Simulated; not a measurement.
Start from TaN (space group P-6m2, No. 187; a = 2.9238 Å, c = 2.8706 Å).

The other end (x = 1) is TaBi (space group P-6m2, No. 187; a hypothetical phase, not in the database extracts checked): 22.13 Å³/atom, gap zero; this end may not be an ambient phase.

Computed with PBEsol (plane waves to 420 eV, PAW, no spin-orbit coupling), earlier PAW set.

Now apply this change: Bi replaces 75.0 % of the N, ordered in a cell of 8 atoms (starting symmetry Pmm2) and fully relaxed.

Starting cell:

```
CELL_PARAMETERS angstrom
      0.00000     0.00000    -3.49968
      0.00000    -6.17410     0.00000
     -7.12923     0.00000     0.00000
ATOMIC_POSITIONS crystal
  Ta 0.50000 0.00000 0.00000
  Ta 0.50000 0.00000 0.50000
  Ta 0.50000 0.50000 0.75000
  Ta 0.50000 0.50000 0.25000
  N  0.00000 0.83333 0.75000
  Bi 0.00000 0.83333 0.25000
  Bi 0.00000 0.33333 0.50000
  Bi 0.00000 0.33333 0.00000
```

### Question
Estimate the effect on the mean first-shell distances.

### Answer
The mean first-shell distances amounts to N–Ta 2.259 Å (end compound 2.216 Å), Bi–Ta 2.938 Å (end compound 2.860 Å).

### Question
What happens to the mixing energy?

### Answer
The mixing energy comes out as +0.25 eV/atom (to 0.01 eV only: unlike meshes or grids) (against an end that may be hypothetical).

These are small ordered cells, not random alloys; other orderings at the same x differ. With Bi and Ta present, leaving out spin-orbit coupling can change the band edges. Stability against distortions was not tested. The final runs are not spin-polarised. This is not the structure that TaN has at room temperature and ambient pressure.

The program is a quantum-chemistry and plane-wave code.
